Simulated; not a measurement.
A stack in vacuum: In-slab (1×1) on WS2 (1×1), started at antiparallel, no shift (In-slab: close-packed indium layers stacked ABCA, as in an fcc metal, not indium's own tetragonal structure; WS2 trigonal-prismatic (1H); facing atoms over hollows or bridges; layers strained to one cell); the local minimum reached from a spacing of 2.9 Å, and another start can end elsewhere.

Method: PBE+D3(BJ) (plane waves to 420 eV, PAW). Scalar-relativistic, without spin–orbit coupling; with elements this heavy it can move edges by tenths of an eV. Its k-point mesh 15×15×1, Fermi–Dirac width 0.05 eV. A dipole correction is on.

Task: Predict its spacing, binding and band alignment.

Result: gap between facing atomic planes: 3.09 Å
step of the vacuum level across the stack (top less bottom): -0.44 eV
in-plane strain of In-slab against the same thin slab relaxed alone: -4.6 %
interaction energy of the frozen layers: -34.0 meV/Å²
interaction energy without the D3 term at this geometry: +2.8 meV/Å²
work functions of the lower and upper faces: 4.31 and 3.87 eV
electron and hole barriers of WS2, by shifting the isolated sheet's edges rigidly with the potential inside it: 0.53 and 1.40 eV
work function of the free In-slab face: 3.88 eV
electron barrier by the Schottky–Mott rule, from the layers frozen as in the stack: 0.13 eV
